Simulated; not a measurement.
**Effect of Te → Ir on SnTe**

Base system: SnTe in the rock salt structure (space group Fm-3m, No. 225; a = 6.409 Å).

The change: full substitution Te → Ir; the structure is relaxed again.

All numbers come from PBE, without spin-orbit coupling. Γ-centred 15×15×15 mesh, Fermi–Dirac width 0.05 eV, for the changed cell.

```json
[
 {"quantity": "density", "base": "6.21 g/cm³", "changed": "12.92 g/cm³", "shift": "+6.705 g/cm³"},
 {"quantity": "lattice parameter a", "base": "6.409 Å", "changed": "5.427 Å", "shift": "-0.982 Å"},
 {"quantity": "space group", "base": "Fm-3m (No. 225)", "changed": "Fm-3m (No. 225)", "shift": "–"},
 {"quantity": "band gap", "base": "0.05 eV", "changed": "zero", "shift": "–"}
]
```

Cost of the whole job for the changed cell (relaxation, final SCF and bands): roughly 60 core-seconds.

With Te present, leaving out spin-orbit coupling can change the band edges. No phonon test of stability was made. As relaxed here, SnIr is a hypothetical phase, not in the database extracts checked. The final runs are not spin-polarised. The zero or small gap of SnTe can change with the level of theory.
